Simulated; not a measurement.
Step 2 of the relaxation of C vacancy + C vacancy + Co interstitial in diamond, charge 0: positions (Å) and forces (eV/Å). Computed with PBE, PAW (plane waves to 420 eV). 2×2×2 shifted k-points, spin-polarised from a moment of 1 μB. The relaxation began from host sites, with small random moves.

```
63
Lattice="7.1431 0.0000 0.0000 0.0000 7.1431 0.0000 0.0000 0.0000 7.1431" Properties=species:S:1:pos:R:3:forces:R:3 pbc="T T T"
C     -0.0450     1.7828     1.8107   -1.4788    0.5557   -0.2580
C      0.8711     2.6454     2.6631    0.6078    0.1350   -0.1512
C      1.8188    -0.0815     1.7950   -0.5937   -0.4790    1.0589
C      1.7924     1.7900    -0.0254    1.1589    0.3250   -0.9659
C      2.6560     0.8601     2.6784   -0.1867    0.9550   -1.0796
C      2.6596     2.6384     0.8720   -0.2076    0.8678    0.6675
C      0.0116    -0.0198     3.5656   -0.8986    0.5107    0.1783
C      0.0115     1.8142     5.3281   -0.3738   -1.5108    1.0646
C      0.8988     0.8699     4.4512   -0.1925    0.5590    0.0696
C      0.8870     2.7040     6.2348    0.2001   -0.9904    0.7172
C      1.7870    -0.0303     5.3369    0.7087    1.1007    0.3531
C      1.7769     1.7663     3.5585    0.1531   -0.0521    0.2182
C      2.7286     0.8662     6.2363   -1.9500    0.3712    0.3573
C      2.6790     2.6672     4.4664   -0.3841   -0.1744   -0.3629
C      0.0148     3.5878     0.0099   -1.0180   -0.1988   -0.2646
C     -0.0022     5.3555     1.7961   -0.1168   -0.3294   -0.0458
C      0.8992     4.4520     0.9021   -0.2232    0.7281   -0.3542
C      0.8822     6.2159     2.6842    1.0313    0.3880    0.0207
C      1.7625     3.5677     1.7855    0.7968   -0.7635   -0.1737
C      1.8027     5.3642     0.0005   -0.1402   -0.6560   -0.2458
C      2.6846     4.4475     2.6740   -0.4279    0.0389    0.0559
C      2.6999     6.2263     0.9048   -0.2927    0.2233   -0.6491
C      0.0011     3.5603     3.5658   -0.3298    0.1738    0.3770
C      0.0103     5.3624     5.3814   -0.1260    0.6904   -0.2395
C      0.8933     4.4513     4.4732    0.2214   -0.0756   -0.2661
C      0.9603     6.2456     6.2175   -0.3389   -1.6337    0.4657
C      1.7820     3.5602     5.3615    0.5641    0.5420   -0.4091
C      1.7971     5.3275     3.5830   -0.2889    0.2358   -0.0340
C      2.6943     4.4436     6.2309   -0.1894    0.3103    0.5796
C      2.6859     6.2337     4.4588    0.0968   -0.1504   -0.4499
C      3.5810    -0.0188    -0.0045    0.3786    0.0697    0.6438
C      3.5541     1.7821     1.7787   -0.0244   -0.4337    0.4631
C      4.4494     0.8824     0.9286    0.0035    0.2590   -1.5192
C      4.4602     2.6827     2.6765   -0.4289   -0.1565   -0.0471
C      5.3210     0.0128     1.8164    1.4601   -0.4369   -0.7472
C      5.3334     1.7919    -0.0079    0.5022   -0.4020    0.5427
C      6.2253     0.9096     2.6726    0.4043   -0.4750    0.8689
C      6.2145     2.7002     0.8945    1.4724   -0.8834   -0.2498
C      3.5594     0.0061     3.5611    0.3744   -0.7706    0.6318
C      3.5725     1.7779     5.3580    0.4899    0.1465   -0.3455
C      4.4569     0.8932     4.4571    0.2032    0.1553    0.1525
C      4.4629     2.6728     6.2439   -0.3619    0.2794   -0.0562
C      5.3916    -0.0030     5.3636   -0.9869    0.1906    0.5129
C      5.3393     1.8048     3.5806    0.2951   -0.5608    0.0635
C      6.2189     0.9245     6.2361    0.0020    0.7419   -0.3221
C      6.2500     2.6772     4.4657   -0.3707    0.4293   -0.5185
C      3.5758     3.5647    -0.0039   -0.0889   -0.0699   -0.1782
C      3.5808     5.3480     1.7832    0.4635   -0.3158    0.3459
C      4.4720     4.4617     0.8936   -0.0379    0.0158   -0.0014
C      4.4632     6.2550     2.6829   -0.4621   -0.5005    0.3364
C      5.3569     3.5684     1.7856   -0.4615    0.7191    0.3909
C      5.3789     5.3731    -0.0124    0.4206    0.3997    1.0909
C      6.2460     4.4575     2.6946    0.1031   -0.1715   -0.3587
C      6.2686     6.2597     0.9519   -1.6105   -0.5885    0.5772
C      3.5690     3.5719     3.5715    0.1025   -0.2680   -0.0532
C      3.5838     5.3563     5.3519   -0.0767   -0.3722    0.1082
C      4.4625     4.4586     4.4568    0.2314    0.1178    0.1677
C      4.4761     6.2266     6.2602    0.1344    0.9327   -0.3796
C      5.3614     3.5714     5.3573    0.0626    0.2554    0.1573
C      5.3673     5.3623     3.5827   -0.5291   -0.1604   -0.1548
C      6.2500     4.4931     6.2564    0.5615   -0.9274    0.0540
C      6.2349     6.2536     4.4788    1.4298   -0.2318   -0.4352
Co     0.4951     0.4855     0.4397    0.5629    1.3157   -1.9750
```

The cell's energy here lies 1.00 eV above the relaxed end, reached after 10 steps.
